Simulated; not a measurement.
rock salt PbTe, (110) cell, strained to PbSe (held in plane at the lattice of PbSe): strain -5.33 and -5.40 % in plane, +3.88 % along the normal after relaxing.

```yaml
crystal:
  lattice:
    - [4.39734, 0.00000, 0.00000]
    - [0.00000, 6.21457, 0.00000]
    - [0.00000, 0.00000, 4.82544]
  atoms:
    - { symbol: Pb, position: [0.00000, 0.00000, 0.00000] }
    - { symbol: Te, position: [0.00000, 0.50000, 0.00000] }
    - { symbol: Pb, position: [0.50000, 0.50000, 0.50000] }
    - { symbol: Te, position: [0.50000, 0.00000, 0.50000] }
```

Levels used, each named beside its values: PBE (plane waves to 420 eV, PAW); r2SCAN (plane waves to 500 eV, PAW); PBE with spin-orbit coupling (plane waves to 420 eV, PAW); HSE06 (plane waves to 420 eV, PAW); HSE06 with spin-orbit coupling (plane waves to 420 eV, PAW). Geometries and values that name no level are of the first. Values not marked SOC have no spin–orbit coupling. Its k-point mesh 7×5×7, Fermi–Dirac width 0.01 eV. HSE06 ran on meshes of its own (5×3×4, 4×3×4); its edges and gaps are taken over the mesh and over extra points off it, mostly where PBE has its edges.

All levels ran on one geometry.

| level | mesh | gap (eV) | valence edge over the mean potential (eV) | conduction edge (eV) |
|---|---|---|---|---|
| PBE | 7×5×7 | 0.06 | – | – |
| r2SCAN | 7×5×7 | 0.26 | 2.47 | 2.73 |
| HSE06 | 5×3×4 | 0.36 | 2.35 | 2.71 |
| PBE+SOC | 7×5×7 | closed, bands overlapping by 0.1 | – | – |
| HSE06+SOC | 4×3×4 | closed, bands overlapping by 0.3 | – | – |
